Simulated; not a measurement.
LiNbO3 under load (space group R3c), PBEsol, rigid bands. Condition of this run: hydrostatic pressure 15 GPa (the target of the relaxation). Band gap 3.63 eV, N_c = 3.31e20 cm⁻³ and N_v = 1.37e21 cm⁻³ at 300 K, conductivity masses along z (a = (2.47, 1.43, 4.47) Å; b = (-2.47, 1.43, 4.47) Å; c = (0.00, -2.86, 4.47) Å) of 1.01 mₑ (electrons) and 3.46 mₑ (holes). Take k_BT = 0.02585 eV.

Q: A film of it is 5 nm thick, with its normal along the direction named. Estimate the confinement energies in an infinite well.

A: ħ²π²/(2m t²) = 0.376 eV·nm²/(m/mₑ × t²) gives 14.9 meV for electrons and 4.35 meV for holes, so the gap would widen to about 3.65 eV. Finite barriers and nonparabolic bands lower this, and with several valleys or bands the heaviest mass along the normal sets the lowest level, not this average.

Q: What thermal injection velocity √(2k_BT/πm) limits a ballistic channel along the direction named?

A: 5.35e6 cm/s for electrons and 2.89e6 cm/s for holes, a ratio of √(m_h/m_e) = 1.85, for dilute carriers.

Q: Find the intrinsic carrier density and the intrinsic Fermi level.

A: n_i = √(N_c N_v) exp(−E_g/2k_BT) = 6.73e20 × exp(−70.21) = 2.2e-10 cm⁻³. The level lies (k_BT/2) ln(N_v/N_c) = 18 meV from mid-gap (positive towards the conduction band). Each 0.1 eV added to the gap lowers n_i by a factor of 6.9.

Rigid bands with the computed gap; masses take one relaxation time for all states. Spin-orbit coupling is left out; where it splits the top of the valence band, N_v and the p-type Seebeck coefficient come out somewhat high without it.
